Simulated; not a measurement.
A computed series for Cs2AgBiBr6: response to strain

Consider Cs2AgBiBr6 (space group Fm-3m, No. 225).

```
CELL_PARAMETERS angstrom
      0.00000     5.73955     5.73955
      5.73955     0.00000     5.73955
      5.73955     5.73955     0.00000
ATOMIC_POSITIONS crystal
  Bi 0.00000 0.00000 0.00000
  Ag 0.50000 0.50000 0.50000
  Cs 0.25000 0.25000 0.25000
  Cs 0.75000 0.75000 0.75000
  Br 0.25134 0.74866 0.25134
  Br 0.25134 0.74866 0.74866
  Br 0.74866 0.25134 0.74866
  Br 0.74866 0.25134 0.25134
  Br 0.25134 0.25134 0.74866
  Br 0.74866 0.74866 0.25134
```

Cartesian axes are those of the cell as printed.

Strains are applied to the cell and any free atomic positions relax; under biaxial strain the out-of-plane vector relaxes too.

The values are results of PBE, without spin-orbit coupling, not measurements.

Notes on the quantities. pressure: mean of the normal stresses, compression positive.

| change | smallest direct gap | band gap | out-of-plane strain | pressure |
|---|---|---|---|---|
| base | 2.30 eV | 1.33 eV | – | -0.01 GPa |
| biaxial strain −3.00 %, plane normal [001], relaxed out of plane | 2.24 eV | 1.12 eV | +3.17 % | 0.89 GPa |
| biaxial strain −2.25 %, plane normal [001], relaxed out of plane | 2.25 eV | 1.17 eV | +2.34 % | 0.61 GPa |
| biaxial strain −1.50 %, plane normal [001], relaxed out of plane | 2.27 eV | 1.23 eV | +1.48 % | 0.38 GPa |
| biaxial strain −0.75 %, plane normal [001], relaxed out of plane | 2.28 eV | 1.28 eV | +0.71 % | 0.17 GPa |

Spin-orbit coupling, missing from the scalar runs, can matter with Bi. No phonon test of stability was made.
